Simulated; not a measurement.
Worked calculations on one periodic cell of amorphous gallium oxide (Ga$_{40}$O$_{60}$): Ga40O60, 100 atoms, volume 1211.1 Å³, made by a melt-quench on the CHGNet potential and relaxed with DFT. O atoms were pushed apart under 1.9 Å during the dynamics, to hinder bonds among them. It is a model cell: composition and starting density were chosen by hand, and all elements were melted together. Cycles of charging were run to anneal it. The numbers are results of PBE, scalar-relativistic without spin-orbit coupling (plane waves to 420 eV, PAW), not measurements. Sampling: a 2×2×2 Γ-centred mesh; Fermi-Dirac width 0.02 eV; no spin polarisation. Its volume was relaxed, its shape was free, and it stands at a mean pressure of 0.1 GPa with stress components up to 0.1 GPa; the relaxation ran on the zone centre alone. Its density went from a set 5.09 to 5.14 g/cm³. The cell is small and was quenched far faster than a real film, so it is one sample of the glass.

Total energies at the same level (extrapolated to zero smearing): the glass cell -185388.536 eV at 0.1 GPa; beta Ga2O3, relaxed, -18540.1190 eV for 10 atoms.

**Question.** How much energy would crystallisation to that phase release at 0 K?

**Answer.** Per atom: -185388.536/100 − (-18540.1190/10) = -1853.8854 − (-1854.0119) = +0.1265 eV. A formula unit has 5 atoms, so this is 5 × 0.1265 = 0.633 eV, or 61 kJ/mol (1 eV = 96.485 kJ/mol). Read it as an upper bound for a slowly cooled glass; no measured value is set beside it.

**Question.** Count formal charges (Ga +3, O -2). What does the count lead one to expect at the Fermi level, and what does the calculation give?

**Answer.** 40 × (+3) + 60 × (-2) = 0. The charges balance, so the anion-derived valence states can be full and a gap can open. On this mesh the highest filled and lowest empty level lie 1.38 eV apart, the PBE gap of this cell.
